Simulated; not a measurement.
## A computed series for ZnS: response to strain

The parent structure is ZnS in the wurtzite structure (space group P6_3mc, No. 186).

```xyz
4
Lattice="3.8451 0.0000 0.0000 -1.9226 3.3300 0.0000 0.0000 0.0000 6.3057" Properties=species:S:1:pos:R:3 pbc="T T T"
Zn     1.9226     1.1100     6.3047
Zn     0.0000     2.2200     3.1519
S      1.9226     1.1100     3.9432
S      0.0000     2.2200     0.7904
```

Cartesian axes are those of the cell as printed.

Strains are applied to the cell and any free atomic positions relax; under biaxial strain the out-of-plane vector relaxes too; under stress the whole cell relaxes.

All numbers come from DFT with PBE, PAW potentials and a 420 eV plane-wave cutoff, no spin-orbit coupling.

Notes on the quantities. energy relative to the base: free energy F; pressure: mean of the normal stresses, compression positive.

| case | shortest interatomic distance | energy relative to the base | pressure | band gap |
|---|---|---|---|---|
| base | 2.357 Å | 0 meV/atom | 0.00 GPa | 2.08 eV |
| biaxial strain −1.22 %, plane normal [001], relaxed out of plane | (withheld) | – | 1.22 GPa | 2.09 eV |
| biaxial strain +1.14 %, plane normal [001], relaxed out of plane | 2.365 Å | – | -1.06 GPa | 2.04 eV |
| uniaxial strain ε_xx = +1.40 % | 2.364 Å | +1.4 meV/atom | -0.93 GPa | 2.01 eV |
| uniaxial strain ε_yy = −4.07 % | 2.317 Å | +13 meV/atom | 3.05 GPa | 2.10 eV |
| uniaxial strain ε_zz = +3.61 % | 2.377 Å | +11 meV/atom | -2.29 GPa | (withheld) |
| tensor shear ε_yz = +3.50 % | 2.346 Å | +8.5 meV/atom | 0.00 GPa | 1.95 eV |
| uniaxial stress, 2 GPa compression along x | 2.345 Å | +2.7 meV/atom | – | 2.02 eV |
| uniaxial stress, 3 GPa compression along z | 2.338 Å | +4.8 meV/atom | – | 2.14 eV |
| tensor shear ε_yz = +3.54 % | 2.345 Å | +8.7 meV/atom | 0.00 GPa | 1.95 eV |

**Question.** Some entries are withheld; estimate them.

**Answer.** 
- biaxial strain −1.22 %, plane normal [001], relaxed out of plane, shortest interatomic distance: 2.341 Å
- uniaxial strain ε_zz = +3.61 %, band gap: 1.82 eV

Stability under load was not tested beyond the relaxation.
